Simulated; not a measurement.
Base system: MnPd (space group P4/mmm, No. 123; a = 2.9264 Å, c = 3.3672 Å; ferromagnetic).

Method: PBEsol/PAW, no SOC.

Base values:

- Shortest interatomic distance = 2.668 Å
- Largest site moment = 3.85 μB

It is then changed as follows: the Mn moments are ordered antiferromagnetically in a 4-atom cell (cell doubled with q = (1/2, 1/2, 0) in the reciprocal basis of the base), and the cell is relaxed again.

Starting cell:

```xyz
4
Lattice="0.0000 0.0000 -3.3672 -2.9264 -2.9264 0.0000 -2.9264 2.9264 0.0000" Properties=species:S:1:pos:R:3 pbc="T T T"
Mn     0.0000     0.0000     0.0000
Mn    -2.9264     0.0000     0.0000
Pd    -4.3896     1.4632    -1.6836
Pd    -1.4632     1.4632    -1.6836
```

The run started spin-polarised and ended antiferromagnetic.

### Question
Estimate the effect on the shortest interatomic distance, energy relative to the base and largest site moment.

### Answer
The shortest interatomic distance increases by 0.004 Å (2.668 Å → 2.672 Å); the energy decreases by 0.17 eV/atom (to 0.01 eV only: unlike meshes or grids); the largest site moment decreases by 0.23 μB (3.85 μB → 3.62 μB).

The magnetic state is the one reached from the starting moments; the real material's order can differ, and small cells can't hold many antiferromagnetic ones. No phonon test of stability was made.
